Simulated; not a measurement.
BaSnO3 (Pm-3m) under uniaxial stress along [110] (compression positive): electron conductivity mass by PBEsol with spin-orbit coupling, rigid bands (plane waves, PAW). The unloaded cell, whose axes the loads refer to:

```cif
data_BaO3Sn
_chemical_formula_sum 'Ba1 Sn1 O3'
_space_group_name_H-M_alt 'P 1'
_space_group_IT_number 1
_cell_length_a 4.12190
_cell_length_b 4.12190
_cell_length_c 4.12190
_cell_angle_alpha 90.000
_cell_angle_beta 90.000
_cell_angle_gamma 90.000
loop_
_space_group_symop_operation_xyz
  'x, y, z'
loop_
_atom_site_label
_atom_site_type_symbol
_atom_site_fract_x
_atom_site_fract_y
_atom_site_fract_z
_atom_site_occupancy
Ba1 Ba 0.50000 0.50000 0.50000 1
Sn1 Sn 0.00000 0.00000 0.00000 1
O1 O 0.00000 0.50000 0.00000 1
O2 O 0.50000 0.00000 0.00000 1
O3 O 0.00000 0.00000 0.50000 1
```

| uniaxial stress along [110] (compression positive) (GPa) | volume per atom (Å³) | electron conductivity mass (mₑ) |
|---|---|---|
| -2 | 14.07 | 0.166 |
| -1 | 14.04 | 0.168 |
| 0 | 14.01 | 0.170 |
| 1 | 13.98 | 0.172 |
| 2 | 13.95 | ? |

Task: Fit a straight line to ln(electron conductivity mass) against the load over the rows given, and predict the row at 2 GPa.

Result: The means are x̄ = -0.500 GPa and ȳ = -1.7779; Σ(x − x̄)(y − ȳ) = 0.05918 and Σ(x − x̄)² = 5.000, so the slope is 1.18 % per GPa, and the rows given lie on the line to within the rounding of the masses, which also limits the slope. At 2 GPa the line gives 0.174 mₑ; the calculation gives 0.173 mₑ, one unit in the last digit away, which is no more than rounding can cause and so no sign of curvature.

Masses are for dilute carriers at 300 K, harmonic means over directions unless an axis is named. Stresses and pressures are the targets of the relaxation. The structure type is held at every load. Geometry: cell and atoms relaxed with PBEsol.
